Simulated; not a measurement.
Given:

End structure of the unreconstructed (0001) surface of hcp Ti, in a 3x3 cell:

```xyz
36
Lattice="8.8159 0.0000 0.0000 -4.4080 7.6348 0.0000 0.0000 0.0000 26.0000" Properties=species:S:1:pos:R:3 pbc="T T T"
Ti     1.4693     0.8483     9.6168
Ti     0.0000     3.3932     9.6168
Ti    -1.4693     5.9382     9.6168
Ti     4.4080     0.8483     9.6168
Ti     2.9386     3.3932     9.6168
Ti     1.4693     5.9382     9.6168
Ti     7.3466     0.8483     9.6168
Ti     5.8773     3.3932     9.6168
Ti     4.4080     5.9382     9.6168
Ti     0.0000     1.6966    11.7793
Ti    -1.4693     4.2416    11.7793
Ti    -2.9386     6.7865    11.7793
Ti     2.9386     1.6966    11.7793
Ti     1.4693     4.2416    11.7793
Ti     0.0000     6.7865    11.7793
Ti     5.8773     1.6966    11.7793
Ti     4.4080     4.2416    11.7793
Ti     2.9386     6.7865    11.7793
Ti     1.4693     0.8483    14.2207
Ti     0.0000     3.3932    14.2207
Ti    -1.4693     5.9382    14.2207
Ti     4.4080     0.8483    14.2207
Ti     2.9386     3.3932    14.2207
Ti     1.4693     5.9382    14.2207
Ti     7.3466     0.8483    14.2207
Ti     5.8773     3.3932    14.2207
Ti     4.4080     5.9382    14.2207
Ti     0.0000     1.6966    16.3832
Ti    -1.4693     4.2416    16.3832
Ti    -2.9386     6.7865    16.3832
Ti     2.9386     1.6966    16.3832
Ti     1.4693     4.2416    16.3832
Ti     0.0000     6.7865    16.3832
Ti     5.8773     1.6966    16.3832
Ti     4.4080     4.2416    16.3832
Ti     2.9386     6.7865    16.3832
```

Slab: 36 atoms, 6.8 Å thick at the start (thin: gaps and levels are the slab's own); k 4x4x1, smearing 0.1 eV, dipole-corrected; 18 atoms held, the rest relaxed; start symmetry kept, larger cells not searched; no spin, no spin-orbit, no U.

Question: Predict the work function of the top face from PBE run with an electronic-structure code.

Answer: 4.39 eV
